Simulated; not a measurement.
This concerns the formation energy of TaS2 (CdI2 type, P-3m1) from the elements. Reaction: 2 S (Fddd) + Ta (bcc) → TaS2 (CdI2 type). A negative value means that the right-hand side lies lower. The value is per atom of the solid.

TaS2 (CdI2 type, P-3m1), 3 atoms in the cell; metallic (partly filled levels) with PBE, k-point mesh 12×12×6 on the run's own vectors.
```
CELL_PARAMETERS angstrom
      3.32862     0.00000     0.00000
     -1.66431     2.88267     0.00000
      0.00000     0.00000     5.78994
ATOMIC_POSITIONS crystal
  Ta 0.00000 0.00000 0.00000
  S  0.66667 0.33333 0.73321
  S  0.33333 0.66667 0.26679
```

S (Fddd), 32 atoms in the cell, k-point mesh 4×4×4 on the run's own vectors. Conventional cell: a = 10.3249 Å, b = 12.6972 Å, c = 24.3792 Å, α = 90.00°, β = 90.00°, γ = 90.00°.

Ta (bcc, Im-3m), 1 atom in the cell, k-point mesh 26×26×26 on the run's own vectors. Conventional cell: a = 3.287 Å, b = 3.287 Å, c = 3.287 Å, α = 90.00°, β = 90.00°, γ = 90.00°.

Computed with an electronic-structure code (plane waves, PAW), its PAW set soft_1, cutoff 420 eV, 500 eV for r2SCAN. The structures are at rest with PBE+D3(BJ); other levels are single points on them. Neutral cells; Fermi-Dirac smearing of at most 0.10 eV in the solids, energies taken to zero width. The lattices are those relaxed with PBE+D3(BJ), so at other levels the solids can be strained, which adds to the spread. Larger cells are relaxed from a start prepared with the learned potential CHGNet, on a coarser mesh till forces fall under 0.03 eV/Å, which some starts already meet. A dispersion term (D3(BJ), or D4 for r2SCAN) was computed beside these levels and is taken off wherever the name lacks it. Space groups of crystals are read within 0.01 Å. Nuclei at rest; no vibrational terms. Cells are local rest points, mostly with their start's symmetry. Spin-orbit coupling is left out.

Q: Predict the value from PBE.

A: -1.05 eV/atom, for 2 S (Fddd) + Ta (bcc) → TaS2 (CdI2 type).

Q: List the value at the remaining levels and say how far they part.

A: 
```
Functional  value (eV/atom)  less PBE
----------  ---------------  --------
r2SCAN                -1.16     -0.11
r2SCAN+D4             -1.18     -0.13
```

The levels shown span 0.13 eV/atom, from r2SCAN+D4 (-1.18) to PBE (-1.05).

The program is an electronic-structure code.
